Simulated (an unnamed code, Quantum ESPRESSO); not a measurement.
An unnamed-code input for a self-consistent single point of Li3Mg (P6_3/mmc, 8 atoms in the cell) (DFT, LDA (PW92), plane waves, PAW files made with PBE):

Unnamed-code input:
```yaml
# Li3Mg
crystal:
  lattice:
    - [6.090960, 0.000000, 0.000000]
    - [-3.045480, 5.274926, 0.000000]
    - [0.000000, 0.000000, 5.011540]
  atoms:
    - { symbol: Li, position: [0.333540, 0.166770, 0.250000] }
    - { symbol: Li, position: [0.666460, 0.833230, 0.750000] }
    - { symbol: Li, position: [0.166770, 0.333540, 0.750000] }
    - { symbol: Li, position: [0.833230, 0.666460, 0.250000] }
    - { symbol: Li, position: [0.833230, 0.166770, 0.250000] }
    - { symbol: Li, position: [0.166770, 0.833230, 0.750000] }
    - { symbol: Mg, position: [0.333333, 0.666667, 0.250000] }
    - { symbol: Mg, position: [0.666667, 0.333333, 0.750000] }
kpoints:
  mp_grid: { grid: [4, 4, 5] }
hamiltonian:
  xc: lda
  pseudopotentials: { paw: { folder: ./paw }, kind: paw }
scf:
  occupations: { method: fermi_dirac, width: 0.05 }
output:
  forces: true
  eigenvalues: true
  stress: true
```

Question: Write the same calculation as an input for Quantum ESPRESSO.

Answer: One input that does it (others would too):

```fortran
&CONTROL
  calculation = 'scf',
  prefix = 'Li3Mg',
  outdir = './work',
  pseudo_dir = './',
  tprnfor = .true.,
  tstress = .true.,
/
&SYSTEM
  ibrav = 0,
  nat = 8,
  ntyp = 2,
  ecutwfc = 85,
  occupations = 'smearing',
  smearing = 'fd',
  degauss = 0.0036749,
/
&ELECTRONS
  conv_thr = 1.0d-10,
/
ATOMIC_SPECIES
Li     6.9400  Li.upf
Mg    24.3050  Mg.upf
ATOMIC_POSITIONS {bohr}
Li    2.87934562    1.66239097    2.36760952
Li    2.87577745    8.30577459    7.10282855
Li    0.00000000    3.32478194    7.10282855
Li    5.75512307    6.64338362    2.36760952
Li    8.63090051    1.66239097    2.36760952
Li   -2.87577745    8.30577459    7.10282855
Mg    0.00000000    6.64544370    2.36760952
Mg    5.75512307    3.32272185    7.10282855
K_POINTS {automatic}
4 4 5  0 0 0
CELL_PARAMETERS {angstrom}
   6.09095995     0.00000000     0.00000000
  -3.04547997     5.27492605     0.00000000
   0.00000000     0.00000000     5.01154000
```

Basis settings and potentials, where a program has them, do not carry over. This input uses DFT, LDA (PW92), plane waves, PseudoDojo standard norm-conserving (LDA) pseudopotentials. LDA parametrisations can differ slightly between programs. Both were run: pressure -1.18 GPa in the unnamed code and -1.16 in Quantum ESPRESSO. The unnamed code's pressure is the one without its finite-basis correction.

On Quantum ESPRESSO: the starting cell comes from a database of computed structures (which also holds hypothetical and non-ambient phases and stackings), without a prior relaxation at this level.

On the unnamed code: the starting cell comes from a database of computed structures (which also holds hypothetical and non-ambient phases and stackings), without a prior relaxation at this level.
